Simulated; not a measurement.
Consider PbZrO3 (space group R3c, No. 161; a = 5.9120 Å, c = 14.6973 Å (hexagonal axes); a hypothetical phase, not in the database extracts checked).

(Cell as relaxed with PBE.)

Levels (PAW): PBE (420 eV, no spin-orbit coupling); PBEsol (420 eV, no spin-orbit coupling).

Each level relaxes its own structure.

| base | PBE | PBEsol |
|---|---|---|
| volume per atom | 14.83 Å³ | 14.22 Å³ |
| lattice parameter a | 5.912 Å | 5.843 Å |
| band gap | 3.06 eV | 2.95 eV |

The change: cell and atoms relaxed at a pressure of 0.7 GPa.

```json
[
 {"quantity": "band gap", "PBE": "3.04 eV", "PBEsol": "…"},
 {"quantity": "lattice parameter a", "PBE": "5.900 Å", "PBEsol": "…"},
 {"quantity": "shift of the gap caused by the change", "PBE": "-0.02 eV", "PBEsol": "…"}
]
```

**Question.** Given the PBE results, estimate those of PBEsol.

**Answer.** 
- band gap, PBEsol: 2.94 eV
- lattice parameter a, PBEsol: 5.834 Å
- shift of the gap caused by the change, PBEsol: -0.01 eV

PBE's band gap lies 0.10 eV above PBEsol's; PBE's lattice parameter a lies 0.066 Å above PBEsol's (1.1 %). Neither level is exact; PBEsol is the comparison here, not a measurement.

Spin-orbit coupling, missing from the scalar runs, can matter with Pb. Load acts through the strain it causes; cell and atoms are relaxed under it. Whether these cells are dynamically stable was not tested.
